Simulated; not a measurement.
Defect: interstitial Zn in zinc-blende ZnTe, charge state +2. The step: one Zn atom jumps by itself; the atom moves 4.35 Å along (-0.50, -0.50, 0.00) of the unit cell; the moving atom starts with neighbours 4 Te at 2.71; 3 Zn at 3.17, 3 Zn at 3.20 Å and ends with 4 Te at 2.71; 2 Zn at 3.17, Zn at 3.19, Zn at 3.19, 2 Zn at 3.20 Å. DFT values are from the program (plane-wave PAW, 420 eV unless said) in a cell of 64 host sites, spin-restricted, static, with no finite-size correction. The charge state is imposed; whether it is stable for some Fermi level was not computed. Sites that were not tried may lie lower. For the PBE band: the saddle point's order was not checked, and it lies on a symmetry element of the cell, where a band can be held.

```json
[
 {"Level": "PBE, one k-point at (0.250, 0.250, 0.250), band relaxed", "Forward barrier (eV)": "0.39", "Cost of the band or of the saddle's single point": "roughly 2.8 core-hours"},
 {"Level": "PBE, a 2×2×2 k-point mesh shifted by half a step, same geometries", "Forward barrier (eV)": "0.39", "Cost of the band or of the saddle's single point": "around 13 core-minutes (rough)"},
 {"Level": "r2SCAN at 500 eV, one k-point at (0.250, 0.250, 0.250), same geometries", "Forward barrier (eV)": "___", "Cost of the band or of the saddle's single point": "about 6 core-minutes (a rough figure)"}
]
```

**Question.** What belongs in the gaps?

**Answer.** 
- r2SCAN at 500 eV, one k-point at (0.250, 0.250, 0.250), same geometries, Forward barrier (eV): 0.51

The program is a quantum-chemistry and plane-wave code.
